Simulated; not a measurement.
Functionals compared on the (332) surface of tetragonal indium in its 1x1 cell, outermost plane spacing 0.75 Å in the ideal cut, in the program (plane waves, PAW). The structure was relaxed with PBE; the other rows are single points on it. Cutoff 420 eV (500 eV for r2SCAN).

Slab: 15 atoms, 10.5 Å thick at the start (thin: gaps and levels are the slab's own); k 8x5x1, smearing 0.1 eV, dipole-corrected; all atoms relaxed; held to the start's symmetry, so lower structures may exist; no spin, no spin-orbit, no U. These notes are the PBE run's.

```tsv
functional	work function of the top face (eV)	rough cost of the single point
PBE	3.84	–
LDA	4.12	roughly 100 core-seconds
PBEsol	3.93	very roughly 120 core-seconds
RPBE	3.72	around 2.3 core-minutes (rough)
r2SCAN	___	about 4 core-minutes (a rough figure)
```

Q: Complete the blanks.

A: 
- r2SCAN, work function of the top face (eV): 3.97

The program is a quantum-chemistry and plane-wave code.
